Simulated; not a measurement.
The reference is TlCl in the CsCl type structure (space group Pm-3m, No. 221; a = 3.769 Å). Axes: x, y, z lie along the cube axes.

Level of theory: PBEsol, no SOC.

Perturbation: tensor shear ε_xy = +1.43 % (engineering shear γ = 0.0286); the atoms relax in the strained cell.

Q: Predict the stress tensor and what it implies for the stiffness.

A: Stress of the strained cell less that of the base (GPa, compression positive):
```
   0.03   -0.31    0.00
  -0.31    0.03    0.00
   0.00    0.00    0.04
```

Then −Δσ/γ with γ = 2ε = 0.0286 gives secant stiffness values (nonlinear terms included at this strain): C66 ≈ 11 GPa.

Whether these cells are dynamically stable was not tested.
